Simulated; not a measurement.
## By hand: energy of the reaction between neutral defects in AlN (wurtzite, P6₃mc)

We look at the energy of the reaction between neutral defects in AlN (wurtzite, P6₃mc). Reaction: cell B + Al (fcc) → cell A. Negative: the products are lower in energy.

A: a supercell of 72 sites of AlN (wurtzite, P6₃mc) with Sc off the lattice sites (6 N at 2.15–2.36 Å and 6 Al at 2.30–2.47 Å); an odd number of electrons; spin state with PBE: net moment 2.9 μB a cell.

B: a supercell of 72 sites of AlN (wurtzite, P6₃mc) with Sc on an Al site (4 N at 2.04–2.08 Å); spin state with PBE: run without spin.

The program with PAW potentials; structures come from PBE relaxations, nuclei static, no net charge. The program runs with its PAW set soft_1. Other levels take these structures. The lattices are those relaxed with PBE, so at other levels the solids can be strained, which adds to the spread. Larger cells are relaxed from a start prepared with the learned potential CHGNet, on a coarser mesh till forces fall under 0.03 eV/Å, which some starts already meet. A dispersion term (D3(BJ), or D4 for r2SCAN) was computed beside these levels and is taken off wherever the name lacks it. Space groups of crystals are read within 0.01 Å. No search over spin orders was made beyond those shown. Cell B has symmetry P3m1 within 0.02 Å and got no random move, so less symmetric positions, which may lie lower, weren't tried.

Total energies of the cells in eV, at zero smearing width. They compare only within one column; the weights balance every element.

```tsv
cell	atoms	weight	PBE	PBE+D3(BJ)
A: AlN:Sc_i	73	+1	-35399.56100	-35419.53298
B: AlN:Sc_Al	72	−1	-34871.52725	-34890.73662
Al (fcc)	1	−1	-537.50448	-537.84094
```

PBE: (-35399.56100) − (-34871.52725) − (-537.50448) = 9.471 eV.

PBE+D3(BJ): (-35419.53298) − (-34890.73662) − (-537.84094) = 9.045 eV.

What follows from the PBE value: Per mole of the reaction as written, 9.471 eV × 96.485 = 913.8 kJ.
